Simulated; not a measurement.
Consider ZrSiO4 (space group I4_1/amd, No. 141; a = 6.624 Å, c = 5.989 Å).

Method: plane-wave PAW DFT at the r2SCAN level (unnamed code 500 eV), no spin-orbit coupling.

Base values:

The shortest interatomic distance is 1.624 Å and the smallest direct gap is 5.46 eV. The band gap is 5.25 eV and the gap character is indirect, Γ → P–N (33 % along).

Modification: S takes the place of O on all its sites, then cell and atoms are relaxed.

Tabulated Pauling electronegativity and covalent radius: O 3.44, 0.66 Å; S 2.58, 1.05 Å.

**Question.** How does this affect the shortest interatomic distance, smallest direct gap, band gap and gap character?

**Answer.** The shortest interatomic distance rises by 0.491 Å, from 1.624 Å to 2.115 Å; the smallest direct gap decreases by 3.43 eV to 2.03 eV; the band gap decreases by 3.384 eV, from 5.25 eV to 1.86 eV; the gap character changes from indirect, Γ → P–N (33 % along) to indirect, Γ–Z (33 % along) → k = (0, 0, 0.200) in the run's primitive reciprocal basis.

Whether these cells are dynamically stable was not tested. As relaxed here, ZrSiS4 is a hypothetical phase, not in the database extracts checked.
